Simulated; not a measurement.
**How the smallest direct gap on the k points sampled of cubic perovskite SrHfO₃ (cubic high-temperature phase) moves with the method**

No measured value is used here.

```
level (code)                   value (eV)
-----------------------------  ----------
LDA                         3.83
PBEsol+SOC                  3.72
B3LYP (VWN-RPA form)        5.98
HSE06+SOC                   5.47
PBE0                        6.40
```

At these levels the smallest gap is indirect and lower: LDA 3.64, PBEsol+SOC 3.63, B3LYP (VWN-RPA form) 5.72, HSE06+SOC 5.29, PBE0 6.12 eV. Computed values are for a static lattice. Levels without +SOC have no spin–orbit coupling; where heavier elements are present it shifts gaps, mostly down, and can invert bands.  Values are at the measured cell. Cutoffs and k meshes differ between the levels. The program's density-functional and Hartree–Fock values are scalar-relativistic unless marked +SOC, with PAW data made under PBE.

The program is a first-principles code.
